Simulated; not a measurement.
Here is the system:

```xyz
3
Lattice="3.5506 0.0000 0.0000 -1.7753 3.0749 0.0000 0.0000 0.0000 3.8705" Properties=species:S:1:pos:R:3 pbc="T T T"
Si     0.0000     0.0000     0.0000
F      1.7753     1.0250     0.8946
F      0.0000     2.0499     2.9759
```

No spin polarisation.

Method: PBEsol-D3(BJ)/PAW, scalar-relativistic without spin-orbit coupling. Γ-centred 11×11×9 mesh, Fermi–Dirac width 0.05 eV.

**Question.** What is the computed gap character?

**Answer.** Indirect, H → A.

**Question.** Predict the band gap.

**Answer.** 1.05 eV.

Swap products start from the parent's structure and symmetry; they can be hypothetical, and stability was not tested. The program warned that a D3 coordination switch lies within reach, so dispersion energies are less smooth here.
